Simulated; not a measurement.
Cell and atoms of liquid or glassy (it is in mid-quench) Si24O51Al2: The frame is taken from the quench, at a set temperature of 2537 K (mean kinetic temperature of the ramp that ends there 2711 K), run with the CHGNet potential and a short-range wall. O atoms were pushed apart under 1.9 Å during the dynamics, to hinder bonds among them. The volume is set by the preparation, not predicted. It is a model cell: composition and starting density were chosen by hand, and all elements were melted together. The stretch lasted under a few ps.

```xyz
77
Lattice="10.4588 0.0000 0.0000 0.0000 10.4588 0.0000 0.0000 0.0000 10.4588" Properties=species:S:1:pos:R:3 pbc="T T T"
Si     7.7678     4.6453     3.5466
Si     5.6180     1.5606     6.2585
Si     2.2664     4.3790     6.5426
Si     0.8032     0.8895     4.5961
Si     1.6926     3.7348     3.6882
Si     6.1986     8.7119     9.9790
Si     5.4660     0.9291     9.4058
Si     3.2942     9.9921     5.8635
Si     0.0345    10.2407     9.9074
Si     1.0076     7.0549     7.2828
Si     0.7680     1.3432     7.3589
Si     5.1282     8.1816     4.7239
Si     9.0969     7.1039     4.9647
Si    10.0191     4.4153     1.5280
Si     3.0063     8.2578     7.9642
Si     6.6112     3.4498     9.3232
Si     3.0333     9.9904     0.0030
Si     7.3045     2.3014     4.9297
Si     6.5106     0.0593     3.0779
Si     7.2784     6.6123     9.7890
Si     4.4429     8.7611     1.7886
Si     9.6131     2.4930     9.7777
Si     8.9040     9.4662     3.9380
Si    10.1920     7.2317    10.2016
O      8.4489     4.7528     2.1014
O      3.5669     9.7849     7.3990
O      6.0600     4.6156     3.5521
O      6.2906     1.6176     3.6964
O      4.1312     7.0657     7.9526
O      0.4706     4.5451     2.8133
O      1.1259     4.3499     5.0882
O      3.3197     4.0878     3.3900
O      1.3139     2.1888     3.6107
O      2.1447     2.8353     7.1777
O      1.8893     0.0791     5.5999
O      1.9447     8.3597     6.7394
O      2.9580     9.4910     1.7537
O      3.6869     8.5602     5.2755
O      8.3150     3.4692     4.6906
O     10.3396     6.8838     6.0526
O      4.1359     4.7385     6.1265
O      5.5582    10.3306     1.8237
O      0.2660    10.3657     8.2854
O      2.1358     5.7646     7.4433
O     10.0229     8.8660     0.0313
O      9.5387     7.9844     3.5557
O      8.3618     8.8174     5.3743
O      0.4653     7.2431     8.8119
O      8.7898     6.6096     9.5229
O      5.7077     2.9646     5.4288
O      4.2738     0.9232     5.5206
O      5.8857     9.4834     4.3523
O      5.0659     1.3184     7.9179
O      5.5209     6.9180     5.4720
O      0.1838     2.5649     8.4322
O      6.6938     7.7927     8.6863
O      4.5686     8.7080     0.0779
O      3.7623     0.8450     9.9821
O     10.2472     2.9945     0.7451
O      9.3130     0.9195    10.2777
O      2.5124     8.8943     9.2264
O      0.0566     1.7310     5.9562
O      0.3519     6.0000     0.7666
O      4.9942     7.5923     3.0496
O      6.3353     5.1964     9.2299
O      1.4786     0.1729     0.1395
O      8.2327     3.3043     9.5669
O      6.8840     7.3847     0.6070
O      6.6153    10.1439     9.6700
O      7.2919     1.0467     6.2066
O      5.5824     2.5252    10.0908
O      6.1746     3.6229     7.5862
O     10.1883     0.1953     3.9227
O      8.4966     5.6149     4.8800
O      7.9738     9.9700     2.8469
Al     4.7955     4.0505     4.5249
Al     5.2143     5.8623     7.0191
```

These are PBE, scalar-relativistic without spin-orbit coupling (plane waves to 420 eV, PAW) values and carry that method's errors. Sampling: the zone centre alone; Fermi-Dirac width 0.1 eV; no spin polarisation.

Question: What static pressure (without the ions' kinetic part) does the frame have on this sampling and cutoff?

Answer: -0.85 GPa

Question: Give the forces on the atoms.

Answer: 
```tsv
atom	Fx	Fy	Fz
Si1	-2.11	1.31	3.88
Si2	-3.40	-2.14	5.76
Si3	-0.06	-1.99	-1.44
Si4	5.30	7.59	4.90
Si5	0.88	2.39	-0.31
Si6	-0.70	-5.86	0.43
Si7	-3.82	2.27	1.07
Si8	5.07	1.29	1.17
Si9	1.90	3.19	0.50
Si10	-1.66	-0.96	-2.22
Si11	-1.02	3.35	2.64
Si12	-1.15	-1.20	-3.88
Si13	1.82	3.66	0.48
Si14	1.70	3.09	-0.53
Si15	6.35	0.87	-3.79
Si16	-0.07	4.89	-6.52
Si17	-4.93	-1.40	0.39
Si18	-2.28	-2.07	0.46
Si19	-3.72	-0.09	3.00
Si20	-3.23	-3.68	-4.64
Si21	1.42	0.64	3.53
Si22	0.93	-2.10	-1.08
Si23	4.96	-3.10	3.79
Si24	-0.80	-1.94	0.89
O25	0.70	-0.53	-0.97
O26	1.66	-0.20	1.54
O27	4.71	0.81	-1.20
O28	3.41	-1.58	-1.07
O29	0.42	0.23	-0.12
O30	1.63	-1.25	0.46
O31	3.20	0.76	3.74
O32	-1.05	-0.99	1.47
O33	-0.13	-3.74	0.85
O34	0.64	0.39	-0.83
O35	-4.77	2.23	-2.53
O36	-4.08	-4.45	1.78
O37	1.81	-0.94	-1.49
O38	-0.48	0.58	-2.12
O39	0.37	-1.50	-2.00
O40	-0.05	0.25	0.97
O41	-2.87	-0.69	-0.53
O42	-1.32	-2.41	-0.57
O43	1.11	1.84	-3.01
O44	-2.88	-0.59	-1.10
O45	-1.09	-3.55	1.20
O46	0.55	-1.62	-0.44
O47	0.33	-1.15	0.13
O48	2.28	-0.19	-3.33
O49	2.66	-0.78	0.84
O50	2.62	-1.72	0.39
O51	0.31	-1.13	-0.14
O52	2.70	3.83	-1.28
O53	2.29	-0.48	-2.80
O54	2.33	-3.52	3.31
O55	-1.95	-1.04	1.93
O56	-0.59	0.06	0.89
O57	1.86	-0.89	0.78
O58	4.25	-0.35	-0.38
O59	-0.12	2.41	0.31
O60	0.67	-0.17	-0.98
O61	-1.36	1.21	6.87
O62	0.44	-2.08	-1.16
O63	-2.66	-0.06	-0.60
O64	-1.88	2.58	-2.93
O65	1.95	2.08	3.11
O66	-0.94	0.24	0.00
O67	-0.73	-0.06	0.23
O68	-2.10	4.08	2.63
O69	-0.51	5.44	-0.60
O70	-1.58	3.15	-2.76
O71	1.16	-2.37	1.07
O72	1.04	-0.63	2.40
O73	-7.28	-5.96	-3.77
O74	-1.62	1.60	-2.67
O75	-1.14	1.77	-2.90
Al76	-4.01	2.11	-1.51
Al77	-1.29	0.93	0.43
```
(forces in eV/Å)
